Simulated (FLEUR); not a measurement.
Input and output of a self-consistent single point for Ni₃Al (Pm-3m, 4 atoms in the cell) (FLEUR).

Method: LDA (Perdew-Zunger), all-electron FLAPW (FLEUR), scalar-relativistic valence.

```
CELL_PARAMETERS angstrom
      3.57000     0.00000     0.00000
      0.00000     3.57000     0.00000
      0.00000     0.00000     3.57000
ATOMIC_POSITIONS crystal
  Al 0.00000 0.00000 0.00000
  Ni 0.00000 0.50000 0.50000
  Ni 0.50000 0.00000 0.50000
  Ni 0.50000 0.50000 0.00000
```
Moments meant for the start (each program seeds them in its own way; μB, in the order of the atoms Al Ni Ni Ni): 0.0 0.5 0.5 0.5.

Reference input (self-consistent single point, DFT, PBE, all-electron FLAPW (FLEUR), scalar-relativistic valence): Kmax = 4.5 1/bohr; GmaxXC = 18 1/bohr; xcFunctional = pbe; jspins = 2; l_soc = F; mode = gauss; fermiSmearingEnergy = 0.00499791 Htr; mesh (inpgen div1-3) = 7 7 7; inpgen gamma flag = false; Gmax = 18 1/bohr; numbands = 0; maxIterBroyd = 25. This run's input differs from it in these lines:

```diff
@@ -16,2 +16,3 @@
 &comp jspins=2 /
+&exco xctyp='pz' /
 &kpt div1=7 div2=7 div3=7 /
@@ -28,3 +29,3 @@
       <coreElectrons ctail="T" frcor="F" kcrel="0" coretail_lmax="0"/>
-      <xcFunctional name="pbe" relativisticCorrections="F"/>
+      <xcFunctional name="pz" relativisticCorrections="F"/>
       <magnetism jspins="2"/>
```

Output, abridged:

```
 Iteration:     1   Distance:      13.86012887 me/bohr^3
 Iteration:     2   Distance:      11.15468424 me/bohr^3
 Iteration:     3   Distance:       9.12611199 me/bohr^3
 Iteration:     4   Distance:       4.16472915 me/bohr^3
 Iteration:     5   Distance:       2.40940547 me/bohr^3
   [... 14 lines left out ...]
 Iteration:    20   Distance:       0.00285665 me/bohr^3
 Iteration:    21   Distance:       0.00029032 me/bohr^3
 Iteration:    22   Distance:       0.00011487 me/bohr^3
 Iteration:    23   Distance:       0.00000512 me/bohr^3
 Run finished successfully
 Stop message:
   Structural relaxation: Done

[file out, last iteration]
             iter=     24
[...]
          total density-effective poten   -7.6039642031E+03
          total charge density-energy d   -2.0110750993E+02
 Updated energy parameters for spin:           1
 Updated energy parameters for spin:           2
[...]
 fermi energy and band-weighting factors:

[...]
FERMIE:
          first approx. to ef    (T=0)  :   0.349982 htr   (energy of the highest occ. eigenvalue)
          number of occ. states  (T=0)  :       1006
          first approx. to seigv (T=0)  : -26.554558 htr
          sum of weights of occ. states :  51.008746
          sum of semicore charge        :   0.000000 e
          fermi energy=   0.34963 har   work function=  -9.51404 ev
   [... lines left out ...]
          total moment                 =     0.48454
 Direct bandgap for spin            1 :    7.1698886567263531E-003  Htr
 Direct bandgap for spin            2 :    5.9226315869218560E-003  Htr
 ---->    free energy=                     -4797.1654632777 htr
   [... lines left out ...]
 ***** TOTAL FORCES ON ATOMS *****
 TOTAL FORCE FOR ATOM TYPE=  1  X=  0.000   Y=  0.000   Z=  0.000
                       FX_TOT= 0.000000 FY_TOT= 0.000000 FZ_TOT= 0.000000
 TOTAL FORCE FOR ATOM TYPE=  2  X=  0.000   Y=  3.373   Z=  3.373
                       FX_TOT= 0.000000 FY_TOT= 0.000000 FZ_TOT= 0.000000
 Structural relaxation: Done
```

The run converged in 23 iterations. FLEUR gives forces in its relaxation mode, with a further iteration, so its stop message speaks of a relaxation. Against the reference run the size of the net moment goes from 0.19 to 0.12 μB/atom.

The starting cell has typed, rounded lattice constants, without a prior relaxation at this level. The magnetic order is the one reached from the typed start; others were not searched systematically. Values depend on the basis (sphere radii, cutoffs, local orbitals), which need not be converged. The small moment of this weak itinerant ferromagnet is also sensitive to the k-mesh and smearing, which were not converged here, so the size of its change between the functionals is rough. The log's line on a gap gives a spacing of levels on this mesh, which the program prints for metals too.

Cost on one core of a shared machine: roughly 3 min.
